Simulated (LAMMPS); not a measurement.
Melts of CdTe (zinc blende) with 50 % of Te sites Se cooled to 300 K at several rates.

All values are model results, not measurements: classical MD, pair style sw, file CdTeZnSeHgS0.sw (LAMMPS).

```
cooling rate (K/s)  energy above the crystal                state                  density  coordination number of Cd by Se        rough cost
------------------  ------------------------  -------------------  -----------------------  -------------------------------  ----------------
1e+12                          0.194 eV/atom  partly crystallised  5.61 g/cm³ (one sample)         1.96 (counted to 3.30 Å)   40 core-minutes
1e+13                          0.259 eV/atom                glass  5.53 g/cm³ (one sample)         1.93 (counted to 3.22 Å)   10 core-minutes
1e+14                          0.308 eV/atom                glass  5.51 g/cm³ (one sample)         1.86 (counted to 3.30 Å)  110 core-seconds
```

Costs are rough and include melting and analysis.

Caution: the real material is a solid solution, which in general melts over a range of temperatures, and its melt loses its more volatile elements when open.

Caution (row 1e+12): the cell keeps the atom count and shape of the starting crystal, which eases freezing.
